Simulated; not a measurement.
An input (plane-wave PAW DFT at the r2SCAN+rVV10 level (500 eV), no SOC):

Input:
```yaml
crystal:
  lattice:
    - [3.6608724638, 0, 0]
    - [-1.8304362319, 3.1704085536, 0]
    - [0, 0, 5.9641663289]
  atoms:
    - { symbol: Sn, position: [0, 0, 0] }
    - { symbol: S, position: [0.3333333333, 0.6666666667, 0.2455505056] }
    - { symbol: S, position: [0.6666666667, 0.3333333333, 0.7544494944] }
basis: { ecutwfc: 500, ecutrho_ratio: 4, xc_grid: 4, fft_grid_basis: typed }
kpoints: { mp_grid: { grid: [10, 10, 6] } }
hamiltonian:
  xc: r2scan
  dispersion: rvv10
  pseudopotentials: { kind: paw }
scf: { occupations: { method: fermi_dirac, width: 0.05 }, convergence: { dr2_threshold: 0.0000000003 } }
output: { forces: true, stress: true }
```

Question: Which symmetry and how many k-points will the program report, and about how many plane waves at Γ?

Answer: Space group P-3m1 (ITA 164) with 12 operations, k-points 72 of 600, and 1761 plane waves at Γ.

No phonon test of stability was made. The cell is SnS₂ in the CdI2 type structure (space group P-3m1, No. 164; layered, stacked along the Cartesian z axis).
